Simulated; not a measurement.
Take W$_{2}$C (space group P-3m1, No. 164; a = 3.009 Å, c = 4.623 Å) as the base.

The other end (x = 1) is PbW₂ (space group P-3m1, No. 164; a hypothetical phase, not in the database extracts checked): 19.19 Å³/atom, gap zero; this end may not be an ambient phase.

All numbers come from PBEsol-D3(BJ) (PAW; 420 eV plane waves; scalar-relativistic without spin-orbit coupling).

Before the change:

- Shortest interatomic distance: 2.101 Å
- Band gap: zero

It is then changed as follows: a fraction x = 0.5 of the C sites is given to Pb, ordered in a cell of 6 atoms (starting symmetry P-3m1) and fully relaxed.

Tabulated Pauling electronegativity and covalent radius: C 2.55, 0.76 Å; Pb 2.33, 1.46 Å.

Starting cell:

```yaml
crystal:
  lattice:
    - [-1.63942, -2.83956, 0.00000]
    - [-1.63942, 2.83956, 0.00000]
    - [0.00000, 0.00000, -10.07565]
  atoms:
    - { symbol: Pb, position: [0.00000, 0.00000, 0.00000] }
    - { symbol: C, position: [0.00000, 0.00000, 0.50000] }
    - { symbol: W, position: [0.66667, 0.33333, 0.87225] }
    - { symbol: W, position: [0.66667, 0.33333, 0.37225] }
    - { symbol: W, position: [0.33333, 0.66667, 0.62775] }
    - { symbol: W, position: [0.33333, 0.66667, 0.12775] }
```

Task: What does the calculation give for the shortest interatomic distance after the change?

Result: The shortest interatomic distance goes up by 0.003 Å to 2.104 Å.

Task: Estimate the effect on the mixing energy.

Result: The mixing energy comes out as +0.03 eV/atom (to 0.01 eV only: unlike meshes or grids) (against an end that may be hypothetical).

Task: What does the calculation give for the deviation of the volume from the linear after the change?

Result: The deviation of the volume from the linear (Vegard-type) interpolation comes out as -4.7 %.

Task: Estimate the effect on the band gap.

Result: The band gap remains zero.

These are small ordered cells, not random alloys; other orderings at the same x differ. Whether these cells are dynamically stable was not tested. The final runs are not spin-polarised. PbW2 changed shape or symmetry markedly on relaxing and may have left the parent's structure type. Under x(Pb) = 0.5, 6 atoms, P-3m1 the cell changed shape so far that it is another structure. The D3 term's C6 switches between coordination references near this geometry, which can add small steps to energies.
